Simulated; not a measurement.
Input:

```yaml
crystal:
  lattice:
    - [3.11244, 0.00000, 0.00000]
    - [0.00000, 3.11244, 0.00000]
    - [1.55622, -1.55622, 2.18256]
  atoms:
    - { symbol: Si, position: [0.00000, 0.00000, 0.00000] }
    - { symbol: C, position: [0.75000, 0.75000, 0.50000] }
```

No spin polarisation.

All numbers come from an electronic-structure code, PBE, PAW, cutoff 420 eV, no spin-orbit coupling. Γ-centred 13×13×13 mesh, Fermi–Dirac width 0.05 eV.

### Question
Predict the band gap and valence-band top at Γ.

### Answer
The band gap is 1.29 eV and the valence-band top at Γ (three highest levels, from the VBM) is 0.00, -0.06, -0.06 eV.

The cells carry an imposed strain or load. Stability against distortions was not tested. The cell was made from SiC in the zinc blende structure (space group F-43m, No. 216) by this change: biaxial strain +0.50 %, plane normal [001], relaxed out of plane.
